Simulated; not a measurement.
LaAlO3 (Pm-3m), the program with r2SCAN with spin-orbit coupling, rigid bands. Band gap 4.01 eV, N_c = 2.18e19 cm⁻³ and N_v = 3.79e20 cm⁻³ at 300 K, conductivity masses of 0.586 mₑ (electrons) and 1.58 mₑ (holes). Take k_BT = 0.02585 eV.

Task: A film of it is 8 nm thick. Estimate the confinement energies in an infinite well.

Result: ħ²π²/(2m t²) = 0.376 eV·nm²/(m/mₑ × t²) gives 10.0 meV for electrons and 3.72 meV for holes, so the gap would widen to about 4.02 eV. Finite barriers and nonparabolic bands lower this, and with several valleys or bands the heaviest mass along the normal sets the lowest level, not this average.

Task: What thermal injection velocity √(2k_BT/πm) limits a ballistic channel?

Result: 7.03e6 cm/s for electrons and 4.28e6 cm/s for holes, a ratio of √(m_h/m_e) = 1.64, for dilute carriers.

Task: Find the intrinsic carrier density and the intrinsic Fermi level.

Result: n_i = √(N_c N_v) exp(−E_g/2k_BT) = 9.09e19 × exp(−77.56) = 1.9e-14 cm⁻³. The level lies (k_BT/2) ln(N_v/N_c) = 37 meV from mid-gap (positive towards the conduction band). Each 0.1 eV added to the gap lowers n_i by a factor of 6.9.

Rigid bands with the computed gap; masses take one relaxation time for all states.

LaAlO3 (Pm-3m): a high-temperature phase held by its symmetry.
